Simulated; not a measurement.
Structures of equal composition on the (100) surface of rock-salt TiN: Ta on all Ti sites of the second plane; Ta on all Ti sites of the top plane. The slabs share one bottom face, and each structure is named by its start. These are constructed structures in small cells; real faces may alloy, dewet or reconstruct in larger ones, and not all known structures of the face are among them. Slabs of about 10 Å with all that they carry, Fermi-Dirac smearing of 0.1 eV. Bottom of the slabs: a bare face, its two planes held. Relaxed from the named starts with such symmetry as they have, on meshes of like density; energies extrapolated to zero smearing; no spin-orbit coupling, no U. Spin-polarised runs, if any, are marked in brackets, and their order is one that fits the cell; the others ran without spin.

Host crystal: rock-salt TiN, a metal or without a clear band gap (PBE).

Level of theory: r2SCAN, at the PBE geometry (plane waves to 500 eV, PAW).

**Question.** Rank these by energy per 1x1 cell (lowest first), as r2SCAN, at the PBE geometry gives it.

**Answer.** Ta on all Ti sites of the top plane (0.000 eV), Ta on all Ti sites of the second plane (0.307 eV)
